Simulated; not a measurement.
Be2C (antifluorite type), cell Be64C32, with the crystal as the starting point [in the run: it stayed crystalline; mean temperature 1110 K (target 1150 K)]; MD at a mean temperature of 1110 K and a mean pressure of -1.4 GPa, 2.8 ps sampled (in preparation the cell's shape was held), k-points: Γ only, no spin polarisation or spin-orbit coupling.

Prepared at the same level. The cell wasn't fully relaxed to the target pressure: the run's mean is -1.4 GPa. On the run's last frame a denser k-mesh moved the forces by 0.062 eV/Å rms, the static pressure by -0.57 GPa and the free energy by -36 meV/atom, which is about how far such values are converged. Warnings of the run: stress scf threshold loose, symmetry auto disabled.

Question: Predict the first peak of g(Be-C); Be-Be-Be angle; C-Be-C angle; first peak of g(C-C); Be-Be-C angle from PBE run with an electronic-structure code.

Answer: 
first peak of g(Be-C): 1.87 Å, height 5.9
Be-Be-Be angle: mean 106°, spread 33°, most frequent near 88°
C-Be-C angle: mean 109°, spread 6°, most frequent near 110°
first peak of g(C-C): 3.11 Å, height 7.1
Be-Be-C angle: mean 90°, spread 36°, most frequent near 56°
